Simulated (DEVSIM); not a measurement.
System: Schottky contact on n-type GaP, at 350 K.

```
layer (left to right)  material  thickness (μm)  Nd (cm⁻³)  τn (s)  τp (s)
---------------------  --------  --------------  ---------  ------  ------
1                           GaP           0.680     1.2e15  1.5e-7  1.5e-7
```

Left contact: Schottky, work function 5.35 eV, emission velocity 9e6 cm/s. Right contact: ohmic. Voltage is applied to the left contact. Recombination: SRH at mid-gap, Auger. Mobility is μmin + (μ − μmin)/(1 + (N/Nref)^α).

This is a model device: material constants are rounded textbook-type values typed into the input, and sizes, dopings and lifetimes were drawn at random. Values at 300 K; Nc and Nv go as T^1.5, mobilities as T to minus their exponent, the gap by Varshni's rule with the affinity fixed.

| parameter | GaP |
|---|---|
| gap (eV) | 2.26 |
| affinity (eV) | 3.8 |
| permittivity | 11.1 |
| Nc (cm⁻³) | 1.8e19 |
| Nv (cm⁻³) | 1.9e19 |
| μn (cm²/Vs) | 250 |
| μp (cm²/Vs) | 150 |
| μn,min | 10 |
| μp,min | 10 |
| Nref,n | 4.4e18 |
| Nref,p | 1e18 |
| αn | 0.8 |
| αp | 0.85 |
| T exponent of μn | 1.6 |
| T exponent of μp | 1.98 |
| Cn (cm⁶/s) | 1e-30 |
| Cp (cm⁶/s) | 1e-30 |
| Varshni α (eV/K) | 0.00058 |
| Varshni β (K) | 372 |

DEVSIM, 1D drift-diffusion, Boltzmann statistics, complete ionisation; no tunnelling, impact ionisation, image-force lowering or self-heating. Metal contacts follow the ideal Schottky-Mott rule: no Fermi-level pinning, no interface dipoles.

### Question
Tabulate band edges, carrier densities and field at -10.0 V on the left contact.

### Answer
Energies count from the Fermi level of the right contact; mesh points crowd at the junctions.

```json
[
 {"x (μm)": "0.000", "Ec (eV)": "11.550", "Ev (eV)": "9.311", "n (cm⁻³)": "< 1e2", "p (cm⁻³)": "2.8e9", "field (V/cm)": "-170000"},
 {"x (μm)": "0.006610", "Ec (eV)": "11.436", "Ev (eV)": "9.197", "n (cm⁻³)": "< 1e2", "p (cm⁻³)": "6.6e7", "field (V/cm)": "-170000"},
 {"x (μm)": "0.01491", "Ec (eV)": "11.294", "Ev (eV)": "9.054", "n (cm⁻³)": "< 1e2", "p (cm⁻³)": "580000", "field (V/cm)": "-170000"},
 {"x (μm)": "0.02532", "Ec (eV)": "11.115", "Ev (eV)": "8.876", "n (cm⁻³)": "< 1e2", "p (cm⁻³)": "1500", "field (V/cm)": "-170000"},
 {"x (μm)": "0.04345", "Ec (eV)": "10.804", "Ev (eV)": "8.565", "n (cm⁻³)": "< 1e2", "p (cm⁻³)": "< 1e2", "field (V/cm)": "-170000"},
 {"x (μm)": "0.06114", "Ec (eV)": "10.501", "Ev (eV)": "8.262", "n (cm⁻³)": "< 1e2", "p (cm⁻³)": "< 1e2", "field (V/cm)": "-170000"},
 {"x (μm)": "0.08757", "Ec (eV)": "10.050", "Ev (eV)": "7.811", "n (cm⁻³)": "< 1e2", "p (cm⁻³)": "< 1e2", "field (V/cm)": "-170000"},
 {"x (μm)": "0.1277", "Ec (eV)": "9.367", "Ev (eV)": "7.128", "n (cm⁻³)": "< 1e2", "p (cm⁻³)": "< 1e2", "field (V/cm)": "-170000"},
 {"x (μm)": "0.1669", "Ec (eV)": "8.704", "Ev (eV)": "6.464", "n (cm⁻³)": "< 1e2", "p (cm⁻³)": "< 1e2", "field (V/cm)": "-170000"},
 {"x (μm)": "0.2161", "Ec (eV)": "7.875", "Ev (eV)": "5.636", "n (cm⁻³)": "< 1e2", "p (cm⁻³)": "< 1e2", "field (V/cm)": "-170000"},
 {"x (μm)": "0.2779", "Ec (eV)": "6.842", "Ev (eV)": "4.603", "n (cm⁻³)": "< 1e2", "p (cm⁻³)": "< 1e2", "field (V/cm)": "-170000"},
 {"x (μm)": "0.3793", "Ec (eV)": "5.162", "Ev (eV)": "2.922", "n (cm⁻³)": "< 1e2", "p (cm⁻³)": "< 1e2", "field (V/cm)": "-160000"},
 {"x (μm)": "0.4457", "Ec (eV)": "4.072", "Ev (eV)": "1.833", "n (cm⁻³)": "< 1e2", "p (cm⁻³)": "< 1e2", "field (V/cm)": "-160000"},
 {"x (μm)": "0.4986", "Ec (eV)": "3.211", "Ev (eV)": "0.971", "n (cm⁻³)": "< 1e2", "p (cm⁻³)": "< 1e2", "field (V/cm)": "-160000"},
 {"x (μm)": "0.5528", "Ec (eV)": "2.333", "Ev (eV)": "0.094", "n (cm⁻³)": "< 1e2", "p (cm⁻³)": "< 1e2", "field (V/cm)": "-160000"},
 {"x (μm)": "0.5839", "Ec (eV)": "1.832", "Ev (eV)": "-0.407", "n (cm⁻³)": "< 1e2", "p (cm⁻³)": "< 1e2", "field (V/cm)": "-160000"},
 {"x (μm)": "0.6123", "Ec (eV)": "1.376", "Ev (eV)": "-0.863", "n (cm⁻³)": "< 1e2", "p (cm⁻³)": "< 1e2", "field (V/cm)": "-160000"},
 {"x (μm)": "0.6313", "Ec (eV)": "1.072", "Ev (eV)": "-1.167", "n (cm⁻³)": "8300", "p (cm⁻³)": "< 1e2", "field (V/cm)": "-160000"},
 {"x (μm)": "0.6508", "Ec (eV)": "0.761", "Ev (eV)": "-1.478", "n (cm⁻³)": "2.5e8", "p (cm⁻³)": "< 1e2", "field (V/cm)": "-160000"},
 {"x (μm)": "0.6620", "Ec (eV)": "0.583", "Ev (eV)": "-1.657", "n (cm⁻³)": "9.2e10", "p (cm⁻³)": "< 1e2", "field (V/cm)": "-160000"},
 {"x (μm)": "0.6710", "Ec (eV)": "0.441", "Ev (eV)": "-1.798", "n (cm⁻³)": "1.0e13", "p (cm⁻³)": "< 1e2", "field (V/cm)": "-160000"},
 {"x (μm)": "0.6800", "Ec (eV)": "0.297", "Ev (eV)": "-1.942", "n (cm⁻³)": "1.2e15", "p (cm⁻³)": "< 1e2", "field (V/cm)": "-160000"}
]
```
